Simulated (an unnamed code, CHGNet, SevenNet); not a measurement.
**ZrGeS (P4/nmm, No. 129, 6 atoms in the cell; start mp-4997): properties by level of theory**

| level (code) | lattice parameter a (Å) | c axis length (Å) |
|---|---|---|
| CHGNet-r²SCAN | 3.644 | 8.039 |
| SevenNet-0 | 3.654 | 8.107 |
| LDA (unnamed code) | 3.576 | 7.933 |
| PBE (unnamed code) | 3.650 | 8.083 |

Caveats: the relaxation could not lower the start's symmetry, so the cell can be a saddle point above a distorted one (CHGNet-r²SCAN, SevenNet-0, LDA, PBE). The unnamed code's density-functional and Hartree–Fock values are scalar-relativistic unless marked +SOC, with PAW data made under PBE.

Static lattice: no zero-point or thermal effects.

A start named mp-… is a Materials Project structure, which need not be a measured phase.

The unnamed code is an electronic-structure program.
